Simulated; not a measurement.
As on the Si site (As_Si) in silicon (start: the Si site; 64-site cell, 2×2×2 shifted sampling), impurity bounded by its compound with the host (Δμ(Si) = 0.00 eV, Δμ(As) = -0.13 eV, bounded by SiAs2 (Pbam); only phases computed here count, gases as isolated molecules at 0 K). All values below come from PBE, PAW (plane waves to 420 eV). In charge state +1 (not spin-polarised) the formation energy is 0.042 eV with the Fermi level at the valence-band maximum; take the Fermi level 0.30 eV above it, where this charge is the stable one. The crystal has 4.89 × 10^22 Si sites per cm³.

Q: Estimate the equilibrium concentration at 900 K in the dilute limit, leaving out vibrational entropy and degeneracy.

A: E_f = 0.04 + (+1)(0.3) = 0.34 eV; kT = 0.0776 eV; c = N exp(−E_f / kT) = 4.89 × 10^22 × exp(−4.4) ≈ 6 × 10^20 cm^-3. An error of 0.2 eV in E_f moves this by a factor of 13.
